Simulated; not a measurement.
Step 1 of the relaxation of Ti on the C site in diamond, charge −1: positions (Å) and forces (eV/Å). All values below come from PBE, PAW (plane waves to 420 eV). Γ-point k-points, spin-polarised from a moment of 1 μB. The relaxation began from the geometry relaxed at the charge before, with small random moves.

```
216
Lattice="10.7146 0.0000 0.0000 0.0000 10.7146 0.0000 0.0000 0.0000 10.7146" Properties=species:S:1:pos:R:3:forces:R:3 pbc="T T T"
Ti     0.0064     0.0328    -0.0071   -0.0980   -1.2128    1.1393
C      0.0165     1.8579     1.8168    0.2775   -1.6442    0.6931
C      1.0571     1.0344     1.0834    1.1140    1.5566   -0.0942
C      0.9131     2.6860     2.6950   -0.9297    1.4848    0.5235
C      1.8513    -0.0083     1.8284   -0.9462    1.1425   -0.2891
C      1.8327     1.8432    -0.0111   -0.2701   -1.8583    1.8285
C      2.7170     0.8580     2.7245    0.0966    1.1539   -0.3233
C      2.7197     2.6818     0.9138   -0.5461    1.2881   -1.1499
C      0.0285    -0.0156     3.5950   -0.6752    0.6488   -0.6730
C     -0.0030     1.7900     5.3548    0.2225   -0.2790    0.1614
C      0.8992     0.8899     4.4692   -0.0115    0.1871    0.2643
C      0.8925     2.6825     6.2417   -0.0733   -0.0691    0.3085
C      1.7871    -0.0003     5.3625    0.0129    0.1154   -0.0542
C      1.7895     1.7933     3.5819    0.3050   -0.7686    0.0615
C      2.6809     0.8938     6.2424    0.1954   -0.0614    0.1543
C      2.6778     2.6794     4.4689    0.2566    0.0768   -0.0168
C     -0.0152    -0.0040     7.1692    0.9056    0.4103   -1.3557
C     -0.0407     1.8064     8.8680    0.5676    0.7448    0.5177
C      0.9239     0.8874     8.0090   -1.8059   -0.1607    0.8716
C      0.8876     2.6523     9.8257   -0.1488    1.7324   -0.8020
C      1.7944    -0.0366     8.8990    1.1195    0.7413    0.3385
C      1.7837     1.7810     7.1423    0.3927    0.2640   -0.4265
C      2.7043     0.8586     9.8331   -1.1398    1.7552   -1.1325
C      2.6793     2.6714     8.0349   -0.0545    0.2626    0.0958
C     -0.0107     3.5988    -0.0260    0.2094   -1.6012    1.2038
C     -0.0032     5.3529     1.7845   -0.0126    0.1609    0.1809
C      0.8928     4.4670     0.9000   -0.0147   -0.0918   -0.5128
C      0.8933     6.2397     2.6839    0.0388    0.0431   -0.1305
C      1.7874     3.5840     1.7910    0.4529   -0.3782    0.0682
C      1.7929     5.3569    -0.0017   -0.1183   -0.1317    0.1620
C      2.6843     4.4645     2.6862   -0.0514    0.1784   -0.2945
C      2.6856     6.2473     0.8894   -0.1426   -0.0119    0.0669
C      0.0028     3.5852     3.5834    0.2765   -0.2749    0.0585
C     -0.0012     5.3507     5.3595    0.0205    0.0170   -0.1171
C      0.8927     4.4647     4.4713    0.0166    0.1760   -0.0266
C      0.8913     6.2369     6.2397    0.0205    0.0677    0.1291
C      1.7901     3.5759     5.3630   -0.1506   -0.2293   -0.2205
C      1.7922     5.3551     3.5718   -0.2007   -0.0469    0.1624
C      2.6779     4.4579     6.2481    0.2025    0.2422    0.2328
C      2.6760     6.2519     4.4622    0.2473   -0.1666   -0.0277
C     -0.0062     3.5835     7.1258   -0.1310    0.1847   -0.0383
C     -0.0017     5.3526     8.9309   -0.0357    0.2054   -0.1760
C      0.8922     4.4693     8.0359   -0.0411   -0.2934   -0.0231
C      0.8926     6.2404     9.8228    0.4429    0.1714   -0.2754
C      1.7895     3.5760     8.9312   -0.2926   -0.5250   -0.1806
C      1.7887     5.3563     7.1449   -0.1001   -0.1610   -0.2006
C      2.6855     4.4620     9.8189   -0.1114    0.0194    0.2550
C      2.6828     6.2385     8.0354    0.1245    0.2170   -0.1452
C      0.0204     7.1440    -0.0281   -1.0708    0.3437    1.0948
C     -0.0017     8.8942     1.8565   -0.1936   -0.2227   -1.2482
C      0.8917     8.0581     0.9001    0.4497   -1.5820   -0.2350
C      0.9264     9.8281     2.6836   -0.8866   -0.4558    0.5270
C      1.7830     7.1357     1.7837    0.0302    0.2719    0.0311
C      1.8413     8.8563    -0.0183   -1.0057    2.3239    0.2708
C      2.6825     8.0334     2.6752   -0.1893    0.0314    0.0349
C      2.6973     9.8552     0.8833    0.1835   -1.6592   -0.1285
C     -0.0021     7.1194     3.5905    0.3426   -0.1917    0.1576
C      0.0053     8.9255     5.3576   -0.2446   -0.0333   -0.0435
C      0.8977     8.0290     4.4648   -0.1675    0.0666    0.0733
C      0.8910     9.8211     6.2474   -0.0161   -0.1692    0.2423
C      1.7840     7.1354     5.3536    0.1351    0.0788    0.0170
C      1.7839     8.9304     3.5729    0.5684   -0.3658    0.1454
C      2.6801     8.0259     6.2468    0.1511    0.1270   -0.0691
C      2.6829     9.8183     4.4731    0.0441   -0.0573    0.0155
C     -0.0003     7.1275     7.1223   -0.2163   -0.3116   -0.2189
C      0.0448     8.8986     8.8693   -1.0313   -0.2240    0.6799
C      0.8674     7.9969     7.9775    1.3172    0.1992    0.6378
C      1.0472     9.6627     9.6731    0.6806   -1.5712   -0.8272
C      1.7943     7.1225     8.9201   -0.5156    0.2408   -0.2892
C      1.7963     8.9170     7.1269   -0.3021    0.1657    0.0993
C      2.6854     8.0236     9.8148    1.3588   -1.4608    0.0348
C      2.6993     9.8404     8.0287    0.3696   -1.0263   -1.0697
C      3.5782     0.0210    -0.0278    0.4567   -1.1133    1.4251
C      3.5839     1.7906     1.7978    0.1896   -0.7217    0.1890
C      4.4730     0.8933     0.8983   -0.0513    0.2239   -0.2672
C      4.4692     2.6766     2.6859    0.0236    0.1499   -0.0872
C      5.3622    -0.0029     1.7899   -0.2620   -0.1131   -0.1614
C      5.3590     1.7888     0.0045   -0.0149   -0.0483   -0.1496
C      6.2418     0.8901     2.6845    0.1003    0.0435    0.0097
C      6.2484     2.6759     0.8940   -0.0591    0.3402   -0.0068
C      3.5927    -0.0001     3.5917    0.0720   -0.3924    0.2519
C      3.5797     1.7875     5.3600   -0.2681   -0.0740   -0.0984
C      4.4739     0.8876     4.4750   -0.0782    0.1770   -0.0674
C      4.4691     2.6770     6.2493   -0.1095    0.0564    0.1489
C      5.3531     0.0016     5.3565    0.2087   -0.2394    0.0935
C      5.3561     1.7826     3.5772    0.1460    0.1131   -0.0304
C      6.2469     0.8906     6.2396   -0.3368   -0.0189    0.1730
C      6.2557     2.6793     4.4645   -0.2489   -0.1226   -0.0160
C      3.5843    -0.0048     7.1229   -0.0602    0.1488    0.3288
C      3.5735     1.7858     8.9228    0.0431   -0.3865    0.1535
C      4.4644     0.8926     8.0277    0.2266    0.0080    0.0991
C      4.4638     2.6840     9.8191    0.1115   -0.1593    0.0704
C      5.3580    -0.0052     8.9307    0.0433   -0.0029   -0.2446
C      5.3568     1.7890     7.1446    0.0525   -0.2328   -0.2839
C      6.2488     0.8906     9.8232    0.0616    0.2073   -0.2377
C      6.2462     2.6770     8.0288   -0.1615    0.1207    0.1973
C      3.5866     3.5830     0.0054    0.0967   -0.0976    0.1664
C      3.5760     5.3624     1.7886   -0.0751   -0.2302   -0.0949
C      4.4676     4.4710     0.8901    0.1947    0.0852    0.0989
C      4.4663     6.2517     2.6762   -0.0642   -0.1247    0.1428
C      5.3596     3.5780     1.7891   -0.0400   -0.2934   -0.1039
C      5.3565     5.3592    -0.0039   -0.0340   -0.2141    0.1350
C      6.2510     4.4570     2.6810   -0.0029    0.4263   -0.0560
C      6.2444     6.2440     0.8892   -0.1646   -0.2293    0.1043
C      3.5740     3.5703     3.5689   -0.0809   -0.0381    0.2202
C      3.5758     5.3534     5.3536   -0.1808    0.0856    0.1236
C      4.4620     4.4608     4.4623    0.1607    0.0608    0.0485
C      4.4699     6.2500     6.2506   -0.1270   -0.1386   -0.1376
C      5.3586     3.5660     5.3593    0.0044    0.2035   -0.1828
C      5.3561     5.3607     3.5719   -0.0123   -0.3233   -0.0547
C      6.2506     4.4631     6.2441   -0.0176    0.0070    0.2941
C      6.2451     6.2444     4.4636    0.2304    0.1314   -0.0075
C      3.5758     3.5696     7.1464   -0.1147   -0.0662   -0.2073
C      3.5792     5.3560     8.9252   -0.1388   -0.1906    0.0789
C      4.4687     4.4647     8.0356   -0.1481   -0.0378   -0.0466
C      4.4667     6.2423     9.8205    0.2042   -0.0337   -0.0067
C      5.3514     3.5725     8.9230    0.2589   -0.0341    0.1284
C      5.3580     5.3579     7.1468    0.0636   -0.0803   -0.2716
C      6.2442     4.4649     9.8212   -0.1482    0.2734    0.0246
C      6.2467     6.2526     8.0342    0.1391   -0.1710    0.1287
C      3.5878     7.1210    -0.0059   -0.2038    0.4470   -0.0765
C      3.5790     8.9230     1.7864   -0.0341    0.4698   -0.2133
C      4.4648     8.0335     0.8963    0.1793   -0.2140   -0.1286
C      4.4688     9.8142     2.6838    0.1307    0.0225    0.0369
C      5.3561     7.1357     1.7929    0.0410    0.2140   -0.2724
C      5.3623     8.9244     0.0019   -0.2453    0.1451    0.0102
C      6.2423     8.0323     2.6873    0.1515   -0.0516   -0.0309
C      6.2477     9.8211     0.8913    0.4055    0.0003    0.0181
C      3.5735     7.1420     3.5668   -0.0362    0.0858    0.1629
C      3.5728     8.9236     5.3606    0.0850   -0.1062   -0.2044
C      4.4684     8.0358     4.4630   -0.2550   -0.1940    0.0204
C      4.4737     9.8150     6.2405   -0.2404    0.1499    0.2278
C      5.3609     7.1400     5.3534   -0.0796    0.0792    0.1367
C      5.3545     8.9196     3.5730    0.0521    0.2244    0.1868
C      6.2528     8.0370     6.2480    0.0194   -0.2319    0.0255
C      6.2400     9.8168     4.4757    0.1015    0.0678   -0.2749
C      3.5746     7.1366     7.1360   -0.0123    0.0503    0.2868
C      3.5907     8.9213     8.9212   -0.4916    0.3020    0.1377
C      4.4725     8.0315     8.0365   -0.1346   -0.1137   -0.2774
C      4.4696     9.8126     9.8184    0.1300    0.2085   -0.0236
C      5.3600     7.1333     8.9285   -0.1665    0.3033   -0.0185
C      5.3627     8.9230     7.1366   -0.0987    0.0493    0.1135
C      6.2416     8.0296     9.8230    0.4096    0.0766   -0.0551
C      6.2483     9.8163     8.0277    0.0940    0.1760    0.2277
C      7.1568     0.0272    -0.0064   -0.8694   -1.3824    0.1503
C      7.1350     1.7829     1.7879   -0.1740    0.2429    0.2855
C      7.9914     0.9031     0.8936    1.7465   -0.5296    0.1055
C      8.0405     2.6750     2.6813   -0.2611    0.0613   -0.1104
C      8.9217    -0.0150     1.8083   -0.4667   -0.1734    0.5920
C      8.8763     1.8027     0.0093    0.2695    1.1353   -1.3199
C      9.8361     0.8920     2.7232    0.0833    0.0748   -1.4206
C      9.7900     2.6763     0.9008    0.9619    0.8688   -0.4592
C      7.1210    -0.0027     3.5869    0.3075    0.1508    0.2644
C      7.1369     1.7823     5.3574    0.2535    0.2175   -0.1024
C      8.0301     0.8966     4.4690   -0.1066   -0.1918    0.1132
C      8.0361     2.6800     6.2415   -0.3627   -0.0683    0.0067
C      8.9298    -0.0035     5.3613   -0.1071    0.2160   -0.1569
C      8.9256     1.7803     3.5764    0.2154    0.1299    0.2840
C      9.8218     0.8954     6.2502   -0.0845   -0.0883    0.1742
C      9.8253     2.6785     4.4703   -0.2504    0.1313   -0.2089
C      7.1211    -0.0019     7.1254    0.4337    0.3368   -0.0880
C      7.1311     1.7859     8.9229   -0.1375    0.4793   -0.5140
C      8.0119     0.9228     7.9874   -0.6013   -1.5381    0.8928
C      8.0053     2.7140     9.7857   -0.0708   -0.2852    1.7687
C      8.8752     0.0289     8.9200    1.3501    0.1221   -0.9117
C      8.9169     1.7929     7.1289    0.0854    0.2505   -0.4352
C      9.6706     1.0574     9.6747   -2.0509    0.8139   -1.3317
C      9.7897     2.7178     7.9867    1.3704   -0.2123    0.4610
C      7.1283     3.5823    -0.0042    0.0535    0.0823   -0.2350
C      7.1441     5.3567     1.7901   -0.1612   -0.0726   -0.1313
C      8.0333     4.4668     0.8985   -0.1486   -0.0853   -0.2379
C      8.0358     6.2460     2.6821   -0.1091   -0.0798    0.2214
C      8.9236     3.5750     1.7842   -0.0753   -0.1806    0.2871
C      8.9271     5.3544     0.0053   -0.0620    0.0506   -0.1033
C      9.8164     4.4635     2.6826    0.1752   -0.0189   -0.0321
C      9.8148     6.2462     0.8936    0.4413    0.1966   -0.2681
C      7.1425     3.5751     3.5705    0.0855   -0.3685    0.1261
C      7.1411     5.3562     5.3521   -0.0179   -0.0486    0.2260
C      8.0332     4.4599     4.4688    0.0133    0.1214   -0.2320
C      8.0313     6.2530     6.2511    0.0871   -0.2100   -0.0588
C      8.9238     3.5680     5.3549    0.1555    0.1363    0.0353
C      8.9219     5.3524     3.5773    0.2543    0.0237   -0.0362
C      9.8161     4.4696     6.2444    0.1989    0.0098   -0.1845
C      9.8259     6.2385     4.4733   -0.2128   -0.0810    0.0767
C      7.1425     3.5675     7.1430    0.0448    0.1848   -0.1984
C      7.1369     5.3615     8.9278    0.2116   -0.2239   -0.1173
C      8.0354     4.4702     8.0283   -0.2363    0.1451    0.1303
C      8.0365     6.2427     9.8220   -0.2565    0.0640    0.0429
C      8.9229     3.5891     8.9221   -0.1677   -0.0962   -0.3149
C      8.9270     5.3573     7.1348   -0.0361    0.0964    0.2156
C      9.8185     4.4643     9.8242   -0.0954    0.2837   -0.4635
C      9.8238     6.2495     8.0331   -0.1585   -0.2880   -0.1329
C      7.1218     7.1237    -0.0014    0.2647   -0.1862    0.3432
C      7.1282     8.9193     1.7979    0.3292    0.1424    0.0634
C      8.0060     7.9708     0.9134   -0.4117    1.5928   -1.0918
C      8.0231     9.8448     2.7272   -0.3577   -0.8834   -0.9008
C      8.9206     7.1325     1.7930    0.7006   -0.3572    0.1051
C      8.8683     8.9156     0.0086    1.6445   -1.6875    0.7084
C      9.8553     7.9901     2.7177   -1.1250    0.4944    0.0776
C      9.6744     9.6232     1.0586   -0.5808    0.9591    0.2360
C      7.1438     7.1392     3.5783   -0.1189   -0.0275   -0.1665
C      7.1445     8.9243     5.3562   -0.1582    0.0166    0.0925
C      8.0332     8.0252     4.4723    0.0958    0.2007   -0.0657
C      8.0295     9.8209     6.2422    0.2048   -0.1390    0.2794
C      8.9296     7.1375     5.3634   -0.0708    0.0342   -0.1850
C      8.9236     8.9221     3.5904    0.3076   -0.0708   -0.1044
C      9.8238     8.0305     6.2422   -0.0561    0.0245    0.1618
C      9.8146     9.8177     4.4665    0.6105   -0.2353    0.3437
C      7.1383     7.1386     7.1443    0.1674    0.2270   -0.0880
C      7.1444     8.9253     8.9251    0.0477    0.0251    0.0877
C      8.0400     8.0313     8.0342   -0.1629   -0.0583    0.0333
C      8.0601     9.8208     9.8161   -1.6978    0.7099    0.4555
C      8.9285     7.1336     8.9309    0.1282    0.2438   -0.3491
C      8.9311     8.9218     7.1400    0.0998    0.4491    0.1753
C      9.8257     8.0334     9.7886    0.0558   -0.0995    0.8099
C      9.8323     9.8449     8.0501   -0.5322   -0.6714   -0.4296
```

The cell's energy here lies 1.47 eV above the relaxed end, reached after 8 steps.
